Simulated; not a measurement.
**Thermal expansion of Mg₂Si (Fm-3m, relaxed from the fluorite type)**

Method: quasi-harmonic approximation, PBEsol; phonon mesh 5×5×5, k mesh 10×10×10. The run noted for some of its cells that some bands missed the eigensolver's tolerance. At this level the gap is small or closed, and a narrow smearing was used. Dynamical quadrupoles are not included.

```csv
T (K),α_L (10⁻⁶/K),C_P (J/mol/K),bulk modulus B_T (GPa),γ
50,1.8,9.8,54.7,1.13
100,7.3,35.6,54.4,1.28
150,11.0,52.1,54.0,1.33
200,13.2,61.0,53.5,1.35
250,14.5,66.0,52.9,1.36
300,15.3,69.2,52.3,1.37
350,15.9,71.3,51.7,1.38
400,16.4,72.8,51.1,1.38
450,16.8,74.0,50.5,1.39
500,17.2,75.0,49.9,1.39
550,17.6,75.9,49.3,1.40
600,17.9,76.6,48.6,1.40
650,18.2,77.3,48.0,1.41
700,18.6,77.9,47.3,1.41
750,18.9,78.6,46.7,1.42
800,19.2,79.2,46.0,1.42
850,19.6,79.8,45.3,1.43
900,20.0,80.4,44.7,1.43
950,20.3,81.1,44.0,1.44
1000,20.7,81.7,43.3,1.44
```

- conventional lattice constants at 300 K = a = 6.360 Å
- entropy at 300 K = 78.9 J/(mol K)
- adiabatic bulk modulus at 300 K = 53.3 GPa
- bulk modulus without vibrations = 56.0 GPa
- zero-point volume expansion = 0.81 %

Zero-point expansion and the free energy of thermally excited electrons are included. Anharmonic terms beyond the volume dependence of harmonic modes are not.

Whether this phase is the stable one at each condition was not tested.
